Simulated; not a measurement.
A 64-atom cell of Zn(S,Se) started in the zinc blende structure, site fractions S 0.875, Se 0.125, short-range order 0.00 among the nearest mixed sites of the first mixed sublattice (0 is random, a negative value favours unlike neighbours), space group P1 at the end. The mixed sublattice has 32 sites.

The mixing enthalpy is taken against the end members in the zinc blende type, relaxed in the same cell and mesh.

Level of theory: PBE (plane waves to 420 eV, PAW). Scalar-relativistic, without spin–orbit coupling; PBE gaps are too small against experiment. Its k-point mesh 2×2×2 shifted by 0.5, 0.5, 0.5, Fermi–Dirac width 0.01 eV.

```json
[
 {"cell": "ZnS", "energy at zero smearing (eV)": "-135127.498"},
 {"cell": "ZnSe", "energy at zero smearing (eV)": "-281265.177"},
 {"cell": "Zn8S7Se", "energy at zero smearing (eV)": "-153394.474"}
]
```

Question: Work out the mixing enthalpy per mixed site and the interaction parameter Ω of a regular solution.

Answer: With x = 4/32 of the second end member, ΔH = [-153394.474 − 28/32 × (-135127.498) − 4/32 × (-281265.177)] / 32 = 7.3 meV against the separate end members. Ω = ΔH / x(1 − x) = 67 meV, which puts the top of the miscibility gap of this model at Ω / 2k = 390 K.
